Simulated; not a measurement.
Effect of tensor shear ε_xy = +1.71 % on Ba

Consider Ba in the bcc (W type) structure (space group Im-3m, No. 229; a = 5.024 Å; relaxed with 0.1 eV smearing). Axes: x, y, z lie along the cube axes.

The change: a pure shear with ε_xy = ε_yx = 0.0171, atoms relaxed at fixed cell.

Calculations: PBE, PAW, 420 eV (scalar-relativistic without spin-orbit coupling). Γ-centred 19×19×19 mesh, Fermi–Dirac width 0.1 eV.

The volume per atom is nearly the same (63.41 Å³ against 63.39 Å³) and the space group goes from Im-3m (No. 229) to Fmmm (No. 69). The shortest interatomic distance falls by 0.049 Å (4.351 Å → 4.302 Å) and the energy rises by 2.4 meV/atom. The pressure (mean of the normal stresses, compression positive) remains 0.0 GPa and the band gap remains zero. The stress (xx, yy, zz, yz, xz, xy; compression positive) amounts to (0.0, 0.0, 0.0, 0.0, 0.0, -0.3) GPa.

Cost of the whole job for the changed cell (relaxation, final SCF and bands): around 40 core-seconds (rough).

The cells carry an imposed strain or load. Whether these cells are dynamically stable was not tested.
